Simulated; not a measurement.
Input:

```
CELL_PARAMETERS angstrom
      3.59027     0.00000     0.00000
      0.00000     3.59027     0.00000
      0.00000     0.00000     3.59027
ATOMIC_POSITIONS crystal
  Pb 0.00000 0.00000 0.00000
  Ti 0.50000 0.50000 0.50000
  O  0.00000 0.50000 0.50000
  O  0.50000 0.50000 0.00000
  O  0.50000 0.00000 0.50000
```

No spin polarisation.

Level of theory: PBE, no SOC. k-mesh 8×8×8 (Γ-centred); smearing 0.05 eV (Fermi–Dirac).

What gap character does the calculation give?

Direct at X.

What is the computed width of the top valence band?

2.49 eV.

With Pb present, leaving out spin-orbit coupling can shift gaps and masses markedly. Relaxations keep the symmetry of their start, so a distortion to a lower symmetry or another phase is not found. The cell is the cubic perovskite relaxed at a pressure of 100 GPa, where the real material may have changed phase. Run without spin polarisation: TiPbO3.
